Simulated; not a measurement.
An input for Ru 15R (hcchc) (a stacking that need not occur in nature):

Input:
```yaml
crystal:
  lattice:
    - [2.695341341, 0.0, 0.0]
    - [-1.34767067, 2.334234071, 0.000000019]
    - [0.0, 0.000000263, 33.01105513]
  atoms:
    - { symbol: Ru, position: [0.0, 0.0, 0.0] }
    - { symbol: Ru, position: [0.6666667, 1.3333333, 0.0666667] }
    - { symbol: Ru, position: [0.3333333, 0.6666667, 0.1333333] }
    - { symbol: Ru, position: [0.0, 0.0, 0.2] }
    - { symbol: Ru, position: [0.3333333, 0.6666667, 0.2666667] }
    - { symbol: Ru, position: [0.6666667, 1.3333333, 0.3333333] }
    - { symbol: Ru, position: [0.3333333, 0.6666667, 0.4] }
    - { symbol: Ru, position: [0.0, 0.0, 0.4666667] }
    - { symbol: Ru, position: [0.6666667, 1.3333333, 0.5333333] }
    - { symbol: Ru, position: [0.0, 0.0, 0.6] }
    - { symbol: Ru, position: [0.3333333, 0.6666667, 0.6666667] }
    - { symbol: Ru, position: [0.0, 0.0, 0.7333333] }
    - { symbol: Ru, position: [0.6666667, 1.3333333, 0.8] }
    - { symbol: Ru, position: [0.3333333, 0.6666667, 0.8666667] }
    - { symbol: Ru, position: [0.6666667, 1.3333333, 0.9333333] }
basis:
  ecutwfc: 420
  ecutrho_ratio: 4
  xc_grid: 2
kpoints:
  mp_grid: { grid: [27, 27, 3] }
hamiltonian:
  xc: pbe
  dispersion: none
  pseudopotentials: { kind: paw }
scf:
  n_extra_bands: 34
  occupations: { method: fermi_dirac, width: 0.1 }
output:
  forces: true
  stress: true
relax:
  f_tol: 0.01
  max_steps: 60
  cell: { stress_tol: 0.03 }
```

Level of theory: PBE (plane waves to 420 eV, PAW). Spin–orbit coupling is left out; the runs are not spin-polarised. Its k-point mesh 27×27×3, Fermi–Dirac width 0.1 eV.

**Question.** What does the end of the output print (band table and long remarks left out, numbers rounded to eight decimals)?

**Answer.** 
```
SCF converged after 9 iterations
Free energy (F): -88179.393854 eV
Harris-Foulkes:  -88179.393854 eV  (|F-HF|=1.46e-11)
Internal energy: -88178.856567 eV  (E = F + TS)
E sigma→0 (E₀):  -88179.125210 eV
Entropy (-TS):   -0.537287 eV (-35.819 meV/atom)
Fermi energy:    22.958401 eV
--- Per-component energies (eV) ---
  E_band       = -912.135531
  E_kinetic    = 7706.842919
  E_local      = -19208.688768  (includes V_loc(G=0)·N_el)
  E_nonlocal   = 5145.836845
  E_hartree    = 6177.032767
  E_xc         = -2856.384405
  E_vxc        = -3585.922060  (∫ρ·V_xc dr)
  E_paw        = -51910.495462  (= ΣΔE_a)
  E_vpaw       = -3324.267177  (= ΣTr[D̂ρ^β])
  E_aug_tail   = -0.002826  (compensation charges beyond the density's cutoff)
  E_ewald      = -33232.997637
  E_smearing   = -0.537287  (= −TS)
  E_closure    = 0.000000  (closes the sum)
  Σ components = -88179.393854   (vs F -88179.393854, Δ=0.00e0)
--- Forces (eV/Å), atoms counted from 1 ---
  atom   1  Ru     0.00000000     0.00000000    -0.00090896
  atom   2  Ru     0.00000000     0.00000000    -0.00079129
  atom   3  Ru    0.00000000    0.00000000     0.00079129
  atom   4  Ru    0.00000000    0.00000000     0.00090896
  atom   5  Ru     0.00000000    0.00000000     0.00000000
  atom   6  Ru     0.00000000     0.00000000    -0.00090896
  atom   7  Ru     0.00000000     0.00000000    -0.00079129
  atom   8  Ru    0.00000000    0.00000000     0.00079129
  atom   9  Ru    0.00000000    0.00000000     0.00090896
  atom  10  Ru     0.00000000    0.00000000    0.00000000
  atom  11  Ru     0.00000000     0.00000000    -0.00090896
  atom  12  Ru     0.00000000     0.00000000    -0.00079129
  atom  13  Ru    0.00000000    0.00000000     0.00079129
  atom  14  Ru    0.00000000    0.00000000     0.00090896
  atom  15  Ru    0.00000000     0.00000000     0.00000000
  max |Σ_I F_I| component: 1.46e-17 eV/Å
--- Stress (GPa, compression-positive) ---
       -0.022731       0.000000      0.000000
        0.000000      -0.022731      0.000000
       0.000000      0.000000       0.001361
  P = ⅓ Tr σ = -0.0147 GPa (-0.147 kbar)
--- Relaxed structure (5 steps of the walk, 5 accepted, 1 SCFs on fresh bases) ---
  F+E_penalty+E_count = -88179.39385410 eV   max|allowed force component| = 9.090e-4 eV/Å   (the final SCF, on the basis selected at the relaxed cell)
  cell:  # Å, volume = 207.6760 Å³
    - [2.70873119, 0.0, 0.0]
    - [-1.35436560, 2.34583003, 0.0]
    - [0.0, -2.82197671e-9, 32.68314430]
  atoms:
    - { symbol: Ru, position: [0.0, 0.0, 0.00012040] }
    - { symbol: Ru, position: [0.66666667, 1.33333333, 0.06523049] }
    - { symbol: Ru, position: [0.33333333, 0.66666667, 0.13476951] }
    - { symbol: Ru, position: [0.0, 0.0, 0.19987960] }
    - { symbol: Ru, position: [0.33333333, 0.66666667, 0.26666667] }
    - { symbol: Ru, position: [0.66666667, 1.33333333, 0.33345374] }
    - { symbol: Ru, position: [0.33333333, 0.66666667, 0.39856382] }
    - { symbol: Ru, position: [0.0, 0.0, 0.46810284] }
    - { symbol: Ru, position: [0.66666667, 1.33333333, 0.53321293] }
    - { symbol: Ru, position: [0.0, 0.0, 0.6] }
    - { symbol: Ru, position: [0.33333333, 0.66666667, 0.66678707] }
    - { symbol: Ru, position: [0.0, 0.0, 0.73189716] }
    - { symbol: Ru, position: [0.66666667, 1.33333333, 0.80143618] }
    - { symbol: Ru, position: [0.33333333, 0.66666667, 0.86654626] }
    - { symbol: Ru, position: [0.66666667, 1.33333333, 0.93333333] }
```

Cost: around 30 core-minutes (rough).
